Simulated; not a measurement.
Starting structure for the (112) surface of silicon, 1 pair of surface atoms bonded, H on all but both atoms of one pair (paired Si at depth 0.0 Å) (bottom of the slab: built like the top, H on every dangling bond, free).

```
CELL_PARAMETERS angstrom
      7.73575     0.00000     0.00000
      0.00000     9.47432     0.00000
      0.00000     0.00000    30.00000
ATOMIC_POSITIONS crystal
  Si 0.10077 0.00000 0.31391
  Si 0.39923 0.00000 0.31391
  Si 0.00000 0.25000 0.31391
  Si 0.50000 0.25000 0.31391
  Si 0.25000 0.33333 0.35113
  Si 0.75000 0.33333 0.35113
  Si 0.25000 0.58333 0.35113
  Si 0.75000 0.58333 0.35113
  Si 0.50000 0.66667 0.38834
  Si 0.00000 0.66667 0.38834
  Si 0.50000 0.91667 0.38834
  Si 0.00000 0.91667 0.38834
  Si 0.75000 0.00000 0.42556
  Si 0.25000 0.00000 0.42556
  Si 0.75000 0.25000 0.42556
  Si 0.25000 0.25000 0.42556
  Si 0.00000 0.33333 0.46278
  Si 0.50000 0.33333 0.46278
  Si 0.00000 0.58333 0.46278
  Si 0.50000 0.58333 0.46278
  Si 0.25000 0.66667 0.50000
  Si 0.75000 0.66667 0.50000
  Si 0.25000 0.91667 0.50000
  Si 0.75000 0.91667 0.50000
  Si 0.50000 0.00000 0.53722
  Si 0.00000 0.00000 0.53722
  Si 0.50000 0.25000 0.53722
  Si 0.00000 0.25000 0.53722
  Si 0.75000 0.33333 0.57444
  Si 0.25000 0.33333 0.57444
  Si 0.75000 0.58333 0.57444
  Si 0.25000 0.58333 0.57444
  Si 0.00000 0.66667 0.61166
  Si 0.50000 0.66667 0.61166
  Si 0.00000 0.91667 0.61166
  Si 0.50000 0.91667 0.61166
  Si 0.25000 0.00000 0.64887
  Si 0.75000 0.00000 0.64887
  Si 0.25000 0.25000 0.64887
  Si 0.75000 0.25000 0.64887
  Si 0.50000 0.33333 0.68609
  Si 0.00000 0.33333 0.68609
  Si 0.60077 0.58333 0.69609
  Si 0.89923 0.58333 0.67609
  H  0.04569 0.94375 0.27013
  H  0.45431 0.94375 0.27013
  H  0.00000 0.30207 0.26739
  H  0.50000 0.30207 0.26739
  H  0.25000 0.63540 0.30461
  H  0.75000 0.63540 0.30461
  H  0.25000 0.94793 0.69539
  H  0.75000 0.94793 0.69539
  H  0.50000 0.28126 0.73261
  H  0.00000 0.28126 0.73261
```

Computed with PBE (plane waves to 420 eV, PAW).

Slab: 54 atoms, 14.0 Å thick at the start with caps and adatoms (thin: gaps and levels are the slab's own); k 4x3x1, smearing 0.025 eV, dipole-corrected; 4 atoms held, the rest relaxed; no symmetry held; no spin, no spin-orbit, no U. Held atoms (counted from 1): 21, 22, 23, 24.

**Question.** Which atoms move most when this structure relaxes, how far, and what energy is gained?

**Answer.** the energy falls by 1.55 eV. It is one candidate, not shown to be the stable structure of the face. Moves over a fifth of the largest (Å, atoms counted from 1):

```tsv
atom	Δx	Δy	Δz
Si44	-0.28	-0.32	-0.20
H45	-0.15	-0.21	0.28
H46	0.15	-0.21	0.28
Si43	-0.19	0.03	-0.27
Si1	-0.06	0.07	0.13
Si2	0.06	0.07	0.13
H54	-0.12	0.08	0.04
Si40	-0.04	-0.11	-0.01
Si39	0.01	0.09	0.05
Si41	0.07	0.07	0.00
```

Path of the relaxation:

| step | E − E_final (eV) | largest force component (eV/Å) |
|---|---|---|
| 1 | 1.546 | 2.255 |
| 2 | 0.349 | 0.795 |
| 3 | 0.055 | 0.210 |
| 4 | 0.006 | 0.113 |
| 5 | 0.001 | 0.027 |
| 6 | 0.000 | 0.011 |
